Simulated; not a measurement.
SiH3 on the 1x1 (100) surface of rock-salt MgO (cut with top plane Mg + O), one in a 2x2 cell, energies for each (36.2 Å²). Energies are against SiH4(g) − ½ H2(g), without zero-point or thermal terms; each row is named by its start. No converged result for: 1 more start.

Host crystal: rock-salt MgO, with a band gap (PBE, scalar-relativistic without spin-orbit coupling).

These are PBE (plane waves to 420 eV, PAW) values and carry that method's errors.

Slab: 36 atoms, 6.4 Å thick at the start under the adsorbate (thin: gaps and levels are the slab's own); k 3x3x1, smearing 0.01 eV, dipole-corrected; 16 atoms held, the rest relaxed; each run with such symmetry as its start has; spin-polarised, no spin-orbit, no U, no dispersion correction.

A negative adsorption energy means that the adsorbate is more stable on the surface than in its reference. Starts that drift may end in the same place. Heights count from the host atoms within 0.3 Å of the top one.

```json
[
 {"starting site": "top Mg", "E_ads (eV)": "1.44", "height (Å)": "2.62", "nearest host atom (Å)": "Mg 2.97", "bonded to": "none clearly (Mg and O both about 3 Å away)", "change of the vacuum step (eV)": "0.60", "lateral drift (Å)": "1.4", "moment (μB)": "1.0"},
 {"starting site": "hollow Mg-Mg-O-O (the adsorbate is not bonded to the surface)", "E_ads (eV)": "1.55", "height (Å)": "3.01", "nearest host atom (Å)": "O 3.29", "bonded to": "none within bonding distance", "change of the vacuum step (eV)": "0.48", "lateral drift (Å)": "0.1", "moment (μB)": "1.0"},
 {"starting site": "bridge Mg-O (span 2.1 Å)", "E_ads (eV)": "1.35", "height (Å)": "2.23", "nearest host atom (Å)": "O 2.19", "bonded to": "O (a long bond)", "change of the vacuum step (eV)": "1.45", "lateral drift (Å)": "0.7", "moment (μB)": "1.0"}
]
```
